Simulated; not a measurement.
We consider antifluorite K2O, described by LDA (plane waves, PAW).

Settings: plane-wave cutoff 520 eV, 10×10×10 k mesh, Fermi–Dirac smearing 0.01 eV, scalar-relativistic PAW data made under PBE.

Computed points:

```json
[
 {"V (Å³/atom)": "18.510", "E − E_lowest (meV/atom)": "9.41"},
 {"V (Å³/atom)": "18.904", "E − E_lowest (meV/atom)": "4.02"},
 {"V (Å³/atom)": "19.298", "E − E_lowest (meV/atom)": "0.97"},
 {"V (Å³/atom)": "19.692", "E − E_lowest (meV/atom)": "0.00"},
 {"V (Å³/atom)": "20.086", "E − E_lowest (meV/atom)": "0.90"},
 {"V (Å³/atom)": "20.480", "E − E_lowest (meV/atom)": "3.48"},
 {"V (Å³/atom)": "20.873", "E − E_lowest (meV/atom)": "7.55"}
]
```

**Question.** Fit the third-order Birch–Murnaghan equation and give B0 and B′.

**Answer.** V0 = 19.692 Å³/atom, B0 = 38.0 GPa, B′ = 4.5 (fit to the energies at full precision).

Measured, for comparison: equilibrium volume per atom 22.26 Å³/atom (temperature not stated, no zero-point or thermal correction; as tabulated in Syrotyuk et al. (2015), arXiv:1510.06546). Computed less measured: equilibrium volume per atom -11.5 %.

Static lattice: no zero-point or thermal effects.
